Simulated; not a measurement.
Take CsSnI3 in the cubic perovskite structure (space group Pm-3m, No. 221; a = 6.271 Å) as the base.

(Cell as relaxed with PBE.)

Levels (PAW): PBE (420 eV, no spin-orbit coupling); r2SCAN (500 eV, no spin-orbit coupling).

Each level relaxes its own structure.

```json
[
 {"base": "volume per atom", "PBE": "49.33 Å³", "r2SCAN": "48.23 Å³"},
 {"base": "lattice parameter a", "PBE": "6.271 Å", "r2SCAN": "6.224 Å"},
 {"base": "band gap", "PBE": "0.45 eV", "r2SCAN": "0.46 eV"}
]
```

It is then changed as follows: a hydrostatic pressure of 75 GPa.

```tsv
quantity	PBE	r2SCAN
lattice parameter a	4.843 Å	(withheld)
band gap	zero	(withheld)
```

Problem. Given the PBE results, estimate those of r2SCAN.

Solution. 
- lattice parameter a, r2SCAN: 4.855 Å
- band gap, r2SCAN: zero

PBE's lattice parameter a lies 0.0112 Å below r2SCAN's (0.2 %); the two agree on the band gap. Neither level is exact; r2SCAN is the comparison here, not a measurement.

A case with no gap was solved on a k-mesh chosen for an insulator, which is coarse for it. With I present, leaving out spin-orbit coupling can change the band edges. Load acts through the strain it causes; cell and atoms are relaxed under it. No phonon test of stability was made. No other phases were tried under pressure. The final runs are not spin-polarised. Many cubic perovskites are stable only at high temperature; tilts and polar distortions were not tested. The zero or small gap of CsSnI3 under pressure 75 GPa can change with the level of theory.
